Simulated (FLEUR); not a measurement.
Band structure of V₂GeC (P6_3/mmc, 8 atoms in the cell).

```yaml
crystal:
  lattice:
    - [3.00529, 0.00000, 0.00000]
    - [-1.50265, 2.60266, 0.00000]
    - [0.00000, 0.00000, 12.02357]
  atoms:
    - { symbol: V, position: [0.66667, 0.33333, 0.58915] }
    - { symbol: V, position: [0.33333, 0.66667, 0.41085] }
    - { symbol: V, position: [0.33333, 0.66667, 0.08915] }
    - { symbol: V, position: [0.66667, 0.33333, 0.91085] }
    - { symbol: Ge, position: [0.66667, 0.33333, 0.25000] }
    - { symbol: Ge, position: [0.33333, 0.66667, 0.75000] }
    - { symbol: C, position: [0.00000, 0.00000, 0.50000] }
    - { symbol: C, position: [0.00000, 0.00000, 0.00000] }
```

Method: FLEUR with LDA (Vosko-Wilk-Nusair), all-electron FLAPW (FLEUR), scalar-relativistic valence.

Settings: Kmax = 4.6 1/bohr; GmaxXC = 13.8 1/bohr; xcFunctional = vwn; jspins = 1; l_soc = F; mode = hist; fermiSmearingEnergy = 0.00183747 Htr; mesh (inpgen div1-3) = 9 9 2; inpgen gamma flag = true; Gmax = 13.8 1/bohr; numbands = 0; maxIterBroyd = 40; imix = Anderson; alpha = 0.05.

The starting cell comes from a database of computed structures (which also holds hypothetical and non-ambient phases and stackings), without a prior relaxation at this level. Spin polarisation is off. Values depend on the basis (sphere radii, cutoffs, local orbitals), which need not be converged.

Levels in eV from the Fermi level, bands 41 to 48:
| point | 41 | 42 | 43 | 44 | 45 | 46 | 47 | 48 |
|---|---|---|---|---|---|---|---|---|
| Γ | -0.69 | -0.65 | -0.65 | -0.33 | 0.03 | 0.03 | 0.29 | 0.29 |
| M | -2.61 | -2.33 | 0.00 | 0.86 | 0.91 | 0.97 | 1.07 | 1.18 |
| K | -2.88 | -2.84 | -1.38 | -0.05 | 0.17 | 0.17 | 0.77 | 0.77 |
| A | -0.68 | -0.68 | -0.47 | -0.47 | 0.16 | 0.16 | 0.16 | 0.16 |
| L | -2.43 | -2.43 | 0.31 | 0.31 | 0.97 | 0.97 | 1.16 | 1.16 |
| H | -2.85 | -2.85 | -0.77 | -0.77 | 0.08 | 0.08 | 1.12 | 1.12 |
